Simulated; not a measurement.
PbO: uniaxial strain ε_zz = −1.80 %

The parent structure is PbO (space group P4/nmm, No. 129; a = 3.970 Å, c = 4.705 Å). Axes: x, y, z lie along a, b, c of the conventional cell.

It is then changed as follows: the cell is compressed by 1.80 % along z with no lateral relaxation; the atoms relax in the strained cell.

All numbers come from PBEsol-D3(BJ) (PAW; 420 eV plane waves; without spin-orbit coupling). Γ-centred 8×8×7 mesh, Fermi–Dirac width 0.05 eV.

The space group stays P4/nmm (No. 129) and the shortest interatomic distance hardly moves (from 2.309 Å to 2.307 Å). The energy increases by 0.6 meV/atom and the pressure (mean of the normal stresses, compression positive) goes from zero to 0.56 GPa. The band gap decreases by 0.05 eV, from 0.90 eV to 0.85 eV and the gap character is still indirect, M–Γ (79 % along) → M. The smallest direct gap drops by 0.05 eV (1.97 eV → 1.92 eV) and the width of the top valence band decreases by 0.02 eV to 1.68 eV. The largest internal atomic displacement comes out as 0.017 Å and the stress (xx, yy, zz, yz, xz, xy; compression positive) amounts to (0.52, 0.52, 0.63, 0.00, 0.00, 0.00) GPa.

Cost of the whole job for the changed cell (relaxation, final SCF and bands): roughly 30 core-seconds.

Spin-orbit coupling, missing from the scalar runs, can matter with Pb. Whether these cells are dynamically stable was not tested.
